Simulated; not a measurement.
Consider a (110) superlattice of 7 layers of InSb and 7 of MgTe (both in the zinc blende type), in-plane lattice that of InSb; the cell holds In7Sb7Mg7Te7 (MgTe held in this type, which need not be the stable form); the substrate's cell, relaxed on its own mesh, departs from cubic by 0.3 %.

These are PBE (plane waves to 420 eV, PAW) values and carry that method's errors. Spin–orbit coupling is left out; with elements this heavy it can move edges by tenths of an eV. Its k-point mesh 7×5×1, Fermi–Dirac width 0.01 eV.

Problem. Predict its period and gap.

Solution. The period comes out as 32.33 Å. The in-plane lattice vector comes out as 4.696 Å, the strain of bulk MgTe held on this lattice, in plane and along the normal is +2.02 and +1.76 %, then -1.57 % and the PBE gap of the superlattice over the mesh and listed points off it comes out as 0.11 eV.
